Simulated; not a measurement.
Response to strain and stress in TiC

Start from TiC in the rock salt structure (space group Fm-3m, No. 225; a = 4.333 Å; relaxed with 0.1 eV smearing). Axes: x, y, z lie along the cube axes.

Atoms relax in every strained cell; under biaxial strain the out-of-plane vector relaxes, under stress the whole cell.

Computed with PBE (plane waves to 420 eV, PAW, without spin-orbit coupling).

Candidates:
(a) isotropic strain +1.45 %
(b) isotropic strain −5.76 %
(c) uniaxial strain ε_zz = −0.92 %

Base values:

* **Pressure**: 0.0 GPa

Q: Order them by pressure, highest first.

A: (b) isotropic strain −5.76 % (63.5 GPa), (c) uniaxial strain ε_zz = −0.92 % (2.4 GPa), (a) isotropic strain +1.45 % (-9.9 GPa)

Each relaxation kept the symmetry of its starting cell; stability was not tested. So far from ambient conditions the real material may have changed phase. Run without spin polarisation: TiC.

The program is an electronic-structure code.
